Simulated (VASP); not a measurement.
# Mg2Si: transverse stress against strain

Mg2Si (antifluorite, Fm-3m, 20.348 Å³/atom and stress up to 0.01 GPa in the relaxed cell, cube axes along x, y and z) under an equal strain ε along x and y, with z held. LDA in VASP (plane waves, PAW), 480 eV, 8×8×8 Γ-centred mesh, Gaussian smearing 0.05 eV; ions are relaxed, or left where forces stay under 0.02 eV/Å, within the symmetry of each cell. Stress is positive for a compressed cell.

Here s stands for strain and y for stress zz.

| strain (%) | stress zz (GPa) |
|---|---|
| -3.00 | ? |
| -1.50 | 0.91 |
| -1.00 | 0.59 |
| -0.50 | 0.28 |
| 0.00 | -0.01 |
| 0.50 | -0.28 |
| 1.00 | -0.53 |
| 1.50 | -0.78 |

**Question.** Using a straight line, estimate the missing y at s = -3.00 from the other rows, showing the fit.

**Answer.** Means: s 0, y 0.026. About the means, the sum of products is -3.9350 and the sum of squares of s is 7.0000; the slope is their ratio. Least squares gives y = 0.026 - 0.5621·s. Residuals (row less fit): 0.041, 0.002, -0.027, -0.036, -0.025, 0.006, 0.037; standard error 0.034 (degrees of freedom: 5). The slope gives the elastic constant 2C12 = 56 ± 1 GPa (± standard error of the fit, which holds the terms cut off). At the withheld row, y = 0.026 - 0.5621 × (-3.0) = 1.712 GPa. The calculation gives 2.01 GPa, 0.298 GPa above the prediction (10.7 % of the range of y in the table). The row lies outside the fitted rows, so this is an extrapolation. From the scatter of the fitted rows alone, a prediction at this place has a standard error of 0.053 GPa, so the miss is 5.6 times that.

A polynomial of degree 2 through the 12 other runs of the series gives 1.99 there, so most of the miss is curvature that the fit leaves out. This level leaves no gap over 0.05 eV at strain -3.00, -1.50, -1.00 %. Rows are the converged runs of the series near zero and its far end, less any whose ions stayed unrelaxed beside relaxed ones; series whose fitted rows scatter by over a few per cent of the range, as at a crossing or softening among them, aren't shown in this form. Most that stay on the fit to the last digits aren't either.
